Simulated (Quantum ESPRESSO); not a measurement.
Worked example: self-consistent single point of HfMg6Mo (Amm2, 8 atoms in the cell) in Quantum ESPRESSO.

Method: LDA (PZ), GBRV 1.5 ultrasoft (LDA) pseudopotentials (plane waves; Quantum ESPRESSO).

```xyz
8
Lattice="4.9016 0.0000 0.0000 0.0000 3.0539 5.5731 0.0000 -3.0539 5.5731" Properties=species:S:1:pos:R:3 pbc="T T T"
Mg     0.0000     1.5028     6.4042
Mg     0.0000    -1.5028     6.4042
Mg     0.0000     0.0000     3.6452
Mg     2.4508     1.5703     4.7667
Mg     2.4508    -1.5703     4.7667
Mg     2.4508     0.0000     1.8864
Hf     2.4508     0.0000     7.7752
Mo     0.0000     0.0000     8.9364
```

Reference input (self-consistent single point, DFT, LDA (PZ), plane waves, GBRV 1.5 ultrasoft (LDA) pseudopotentials): ecutwfc = 40 Ry; ecutrho = 320 Ry; occupations = smearing; smearing = fd; degauss = 0.0073499 Ry; potentials = {Mg: mg_lda_v1.4.uspp.F.UPF, Hf: hf_lda_v1.uspp.F.UPF, Mo: mo_lda_v1.uspp.F.UPF}; K_POINTS = automatic 4 4 4 0 0 0; conv_thr = 1e-09 Ry. This run's input differs from it in these lines:

```diff
@@ -15,4 +15,4 @@
    occupations = 'smearing',
-   smearing = 'fd',
-   degauss = 0.0073499,
+   smearing = 'gauss',
+   degauss = 0.0036749,
 /
```

Output (repeated stretches shortened):

```
     Self-consistent Calculation

     iteration #  1     ecut=    40.00 Ry     beta= 0.70

     negative rho (up, down):  1.061E-01 0.000E+00

     total energy              =   -1046.13503956 Ry
     estimated scf accuracy    <       4.82943083 Ry

     iteration #  2     ecut=    40.00 Ry     beta= 0.70

     negative rho (up, down):  1.066E-01 0.000E+00

     total energy              =   -1047.09604821 Ry
     estimated scf accuracy    <       8.15595110 Ry

     iteration #  3     ecut=    40.00 Ry     beta= 0.70

     negative rho (up, down):  1.077E-01 0.000E+00

     total energy              =   -1047.81227129 Ry
     estimated scf accuracy    <       1.81647158 Ry

   [... 9 blocks of this kind left out ...]

     iteration # 13     ecut=    40.00 Ry     beta= 0.70

     negative rho (up, down):  1.115E-01 0.000E+00

     total energy              =   -1048.32809961 Ry
     estimated scf accuracy    <          2.6E-09 Ry

     iteration # 14     ecut=    40.00 Ry     beta= 0.70

     negative rho (up, down):  1.115E-01 0.000E+00
     End of self-consistent calculation

     the Fermi energy is     8.0460 ev

!    total energy              =   -1048.32809961 Ry
     estimated scf accuracy    <          4.3E-10 Ry
     smearing contrib. (-TS)   =      -0.00025045 Ry
     internal energy E=F+TS    =   -1048.32784916 Ry

     convergence has been achieved in  14 iterations

     negative rho (up, down):  1.115E-01 0.000E+00

     Forces acting on atoms (cartesian axes, Ry/au):

     atom    1 type  1   force =     0.00000000   -0.00403466    0.00306640
     atom    2 type  1   force =     0.00000000    0.00403466    0.00306640
     atom    3 type  1   force =     0.00000000    0.00000000   -0.00199469
     atom    4 type  1   force =     0.00000000    0.00314100   -0.00276561
     atom    5 type  1   force =     0.00000000   -0.00314100   -0.00276561
   [... lines left out ...]
     Total force =     0.015955     Total SCF correction =     0.000066
   [... lines left out ...]

     negative rho (up, down):  1.115E-01 0.000E+00
          total   stress  (Ry/bohr**3)                   (kbar)     P=      -40.29
  -0.00031736   0.00000000   0.00000000          -46.69        0.00        0.00
   0.00000000  -0.00022727   0.00000000            0.00      -33.43        0.00
   0.00000000   0.00000000  -0.00027693            0.00        0.00      -40.74

   JOB DONE.
```

The run converged in 14 iterations. Against the reference run the free energy goes up by 8.3 meV/atom, the pressure moves little (-4.01 to -4.03 GPa) and the largest force goes from 0.232 to 0.250 eV/Å.

The starting cell comes from a database of computed structures (which also holds hypothetical and non-ambient phases and stackings), without a prior relaxation at this level. Spin polarisation is off. With a pressure of about -4 GPa the cell is away from its equilibrium volume at this level.

Cost on one core of a shared machine: roughly 2 min.
